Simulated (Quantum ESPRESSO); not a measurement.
Output of a Quantum ESPRESSO run (abridged):

```
     Message from routine setup:
     using ibrav=0 with symmetry is DISCOURAGED, use correct ibrav instead
     G-vector sticks info
     --------------------
     sticks:   dense  smooth     PW     G-vecs:    dense   smooth      PW
     Sum         583     583    187                 9257     9257    1639

     bravais-lattice index     =            0
     lattice parameter (alat)  =       7.2353  a.u.
     unit-cell volume          =     267.8315 (a.u.)^3
     number of atoms/cell      =            2
     number of atomic types    =            1
     number of electrons       =         8.00
     number of Kohn-Sham states=            8
     kinetic-energy cutoff     =      40.0000  Ry
     charge density cutoff     =     160.0000  Ry
     scf convergence threshold =      1.0E-10
     mixing beta               =       0.7000
     number of iterations used =            8  plain     mixing
     Exchange-correlation= PBESOL
                           (   1   4  10   8   0   0   0)

     crystal axes: (cart. coord. in units of alat)
               a(1) = (   0.000000   0.707107   0.707107 )
               a(2) = (   0.707107   0.000000   0.707107 )
               a(3) = (   0.707107   0.707107   0.000000 )

     reciprocal axes: (cart. coord. in units 2 pi/alat)
               b(1) = ( -0.707107  0.707107  0.707107 )
               b(2) = (  0.707107 -0.707107  0.707107 )
               b(3) = (  0.707107  0.707107 -0.707107 )

     ./Si.upf
     Pseudo is Norm-conserving + core correction, Zval =  4.0
     Using radial grid of 1510 points,  6 beta functions with:

     atomic species   valence    mass     pseudopotential
     Si                4.00    28.08500     Si( 1.00)

     48 Sym. Ops., with inversion, found (24 have fractional translation)

   Cartesian axes

     site n.     atom                  positions (alat units)
         1        Si     tau(   1) = (   0.0000000   0.0000000   0.0000000  )
         2        Si     tau(   2) = (   0.3535534   0.3535534   0.3535534  )

     number of k points=    29  Fermi-Dirac smearing, width (Ry)=  0.0007
                       cart. coord. in units 2pi/alat
        k(    1) = (   0.0000000   0.0000000   0.0000000), wk =   0.0039062
        k(    2) = (   0.0883883   0.0883883  -0.0883883), wk =   0.0312500
        k(    3) = (   0.1767767   0.1767767  -0.1767767), wk =   0.0312500
   [... 26 lines left out ...]

     Dense  grid:     9257 G-vectors     FFT dimensions: (  32,  32,  32)

     Initial potential from superposition of free atoms

     starting charge       7.9988, renormalised to       8.0000

     Self-consistent Calculation

     iteration #  1     ecut=    40.00 Ry     beta= 0.70
     Davidson diagonalization with overlap
     ethr =  1.00E-02,  avg # of iterations =  4.5

     Threshold (ethr) on eigenvalues was too large:
     Diagonalizing with lowered threshold

     Davidson diagonalization with overlap
     ethr =  6.51E-04,  avg # of iterations =  1.7

     total energy              =     -16.92278531 Ry
     estimated scf accuracy    <       0.05584214 Ry

     iteration #  2     ecut=    40.00 Ry     beta= 0.70
     Davidson diagonalization with overlap
     ethr =  6.98E-04,  avg # of iterations =  1.0

     total energy              =     -16.92556728 Ry
     estimated scf accuracy    <       0.00177239 Ry

     iteration #  3     ecut=    40.00 Ry     beta= 0.70
     Davidson diagonalization with overlap
     ethr =  2.22E-05,  avg # of iterations =  4.7

     total energy              =     -16.92567587 Ry
     estimated scf accuracy    <       0.00003830 Ry

     iteration #  4     ecut=    40.00 Ry     beta= 0.70
     Davidson diagonalization with overlap
     ethr =  4.79E-07,  avg # of iterations =  3.3

     total energy              =     -16.92568417 Ry
     estimated scf accuracy    <       0.00000014 Ry

     iteration #  5     ecut=    40.00 Ry     beta= 0.70
     Davidson diagonalization with overlap
     ethr =  1.75E-09,  avg # of iterations =  3.8

     total energy              =     -16.92568448 Ry
     estimated scf accuracy    <          6.0E-09 Ry

     iteration #  6     ecut=    40.00 Ry     beta= 0.70
     Davidson diagonalization with overlap
     ethr =  7.53E-11,  avg # of iterations =  2.1

     End of self-consistent calculation

          k = 0.0000 0.0000 0.0000 (  1139 PWs)   bands (ev):

    -5.7779   6.2747   6.2747   6.2747   8.7912   8.7912   8.7912   9.6636

          k = 0.0884 0.0884-0.0884 (  1155 PWs)   bands (ev):

    -5.5716   4.6550   5.9788   5.9788   8.7356   9.2232   9.2232  10.9973

   [... 27 blocks of this kind left out ...]

     the Fermi energy is     6.5274 ev

!    total energy              =     -16.92568448 Ry
     estimated scf accuracy    <          1.8E-11 Ry
     smearing contrib. (-TS)   =      -0.00000000 Ry
     internal energy E=F+TS    =     -16.92568448 Ry

     The total energy is F=E-TS. E is the sum of the following terms:
     one-electron contribution =       5.01167399 Ry
     hartree contribution      =       1.06816558 Ry
     xc contribution           =      -6.15913739 Ry
     ewald contribution        =     -16.84638666 Ry

     convergence has been achieved in   6 iterations

     Forces acting on atoms (cartesian axes, Ry/au):

     atom    1 type  1   force =     0.00000000    0.00000000   -0.00000000
     atom    2 type  1   force =    -0.00000000   -0.00000000    0.00000000

     Total force =     0.000000     Total SCF correction =     0.000000

          total   stress  (Ry/bohr**3)                   (kbar)     P=        8.76
   0.00005955  -0.00000000  -0.00000000            8.76       -0.00       -0.00
  -0.00000000   0.00005955  -0.00000000           -0.00        8.76       -0.00
  -0.00000000  -0.00000000   0.00005955           -0.00       -0.00        8.76

   JOB DONE.
```

What input produced this log?

Other spellings and defaults could give the same log, and not every line can be read from it. The input that was run (DFT, PBEsol, plane waves, PseudoDojo standard norm-conserving (PBESOL) pseudopotentials):

```fortran
&CONTROL
 calculation = 'scf'
 prefix = 'si'
 outdir = './tmp'
 pseudo_dir = './'
 tprnfor = .true.
 tstress = .true.
/
&SYSTEM
 ibrav = 0
 nat = 2
 ntyp = 1
 ecutwfc = 40
 occupations = 'smearing'
 smearing = 'fd'
 degauss = 0.000734986
/
&ELECTRONS
 conv_thr = 1.0d-10
/
ATOMIC_SPECIES
Si    28.0850  Si.upf
ATOMIC_POSITIONS {crystal}
Si    0.000000000    0.000000000    0.000000000
Si    0.250000000    0.250000000    0.250000000
K_POINTS {automatic}
8 8 8  0 0 0
CELL_PARAMETERS {bohr}
   0.000000000     5.116157582     5.116157582
   5.116157582     0.000000000     5.116157582
   5.116157582     5.116157582     0.000000000
```

The starting cell has typed, rounded lattice constants, without a prior relaxation at this level. Its lattice was rescaled by up to half a per cent.
